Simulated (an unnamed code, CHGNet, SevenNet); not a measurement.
How the c axis length of InBi (P4/nmm, No. 129, 4 atoms in the cell; start mp-23313) moves with the method

No measured value is used here.

```csv
level (code),value (Å)
CHGNet 0.3.0,6.180
CHGNet-r²SCAN,4.556
SevenNet-0,5.712
LDA (unnamed code),4.872
PBE (unnamed code),5.066
PBEsol (unnamed code),4.889
```

Density-functional levels without +SOC have no spin–orbit coupling. CHGNet 0.3.0, CHGNet-r²SCAN, SevenNet-0: the cell has another shape than the first-principles one, perhaps another minimum in the same group. CHGNet 0.3.0, CHGNet-r²SCAN, SevenNet-0, LDA, PBE, PBEsol: the relaxation could not lower the start's symmetry, so the cell can be a saddle point above a distorted one. The unnamed code's density-functional and Hartree–Fock values are scalar-relativistic unless marked +SOC, with PAW data made under PBE.

Machine-learned potentials (CHGNet 0.3.0, CHGNet-r²SCAN, SevenNet-0) are trained on DFT data: a solid inside that data is no test of them.

A start named mp-… is a Materials Project structure, which need not be a measured phase.

The unnamed code is an electronic-structure program.
